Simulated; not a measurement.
Reference: BeTe (P6_3mc), PBEsol, rigid bands (plane waves, PAW, scalar-relativistic); axes and stresses refer to this cell.

```
BeTe
1.0
    3.94758     0.00000     0.00000
   -1.97379     3.41870     0.00000
    0.00000     0.00000     6.51924
Be Te
2 2
Direct
  0.66667   0.33333   0.50076
  0.33333   0.66667   0.00076
  0.66667   0.33333   0.87424
  0.33333   0.66667   0.37424
```

- hole conductivity mass: 0.59 mₑ
- Seebeck coefficient, n-type 1e19 cm⁻³: -372 μV/K
- electron conductivity mass: 0.37 mₑ

Q: Change: spin-orbit coupling switched on. What happens to hole conductivity mass, Seebeck coefficient, n-type 1e19 cm⁻³, electron conductivity mass?

A: hole conductivity mass drops to 0.38 mₑ; Seebeck coefficient, n-type 1e19 cm⁻³ moves little, to -373 μV/K; electron conductivity mass moves little, to 0.37 mₑ.

Masses are for dilute carriers at 300 K, harmonic means over directions unless an axis is named. Seebeck coefficients are for the stated density at 300 K, with one relaxation time for all states and whether or not that doping can be reached. Spin-orbit coupling is left out unless a row names it; without it the gap and masses of crystals with these elements can be far off. 

BeTe (P6_3mc) is not the form stable at room temperature and pressure; it is a metastable, high-pressure, high- or low-temperature or hypothetical form.
